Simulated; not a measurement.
**MoS2 with two functionals, tensor shear ε_yz = +3.15 %**

The parent structure is MoS₂ in the 3R-MoS2 type structure (space group R3m, No. 160; layered, stacked along the Cartesian z axis).

```yaml
crystal:
  lattice:
    - [1.57655, 0.91022, 5.99710]
    - [-1.57655, 0.91022, 5.99710]
    - [0.00000, -1.82045, 5.99710]
  atoms:
    - { symbol: Mo, position: [0.00002, 0.00002, 0.00002] }
    - { symbol: S, position: [0.75355, 0.75355, 0.75355] }
    - { symbol: S, position: [0.57974, 0.57974, 0.57974] }
```

Cartesian axes are those of the cell as printed.

(Cell as relaxed with PBE-D3(BJ).)

Levels (PAW): PBE-D3(BJ) (420 eV, no SOC); r2SCAN+rVV10 (500 eV, without spin-orbit coupling).

Each level relaxes its own structure.

| base | PBE-D3(BJ) | r2SCAN+rVV10 |
|---|---|---|
| volume per atom | 17.21 Å³ | 18.03 Å³ |
| lattice parameter a | 3.153 Å | 3.175 Å |
| band gap | 0.77 eV | 1.02 eV |

One thing is altered: a pure shear with ε_yz = ε_zy = 0.0315, atoms relaxed at fixed cell.

| quantity | PBE-D3(BJ) | r2SCAN+rVV10 |
|---|---|---|
| energy relative to the base (free energy F) | +6.0 meV/atom | [?] |
| shift of the gap caused by the change | -0.03 eV | [?] |
| stress (xx, yy, zz, yz, xz, xy; compression positive) | (-0.15, 0.48, 0.78, -1.89, 0.00, 0.00) GPa | [?] |
| smallest direct gap | 1.73 eV | [?] |

Task: Predict the r2SCAN+rVV10 column.

Result: 
- energy relative to the base (free energy F), r2SCAN+rVV10: +4.3 meV/atom
- shift of the gap caused by the change, r2SCAN+rVV10: -0.03 eV
- stress (xx, yy, zz, yz, xz, xy; compression positive), r2SCAN+rVV10: (-0.12, 0.28, 0.60, -1.31, 0.00, 0.00) GPa
- smallest direct gap, r2SCAN+rVV10: 1.77 eV

PBE-D3(BJ)'s energy relative to the base lies 1.6 meV/atom above r2SCAN+rVV10's; PBE-D3(BJ)'s smallest direct gap lies 0.04 eV below r2SCAN+rVV10's; the two agree on the shift of the gap caused by the change. Neither level is exact; r2SCAN+rVV10 is the comparison here, not a measurement.

The cells carry an imposed strain or load. Stability against distortions was not tested.
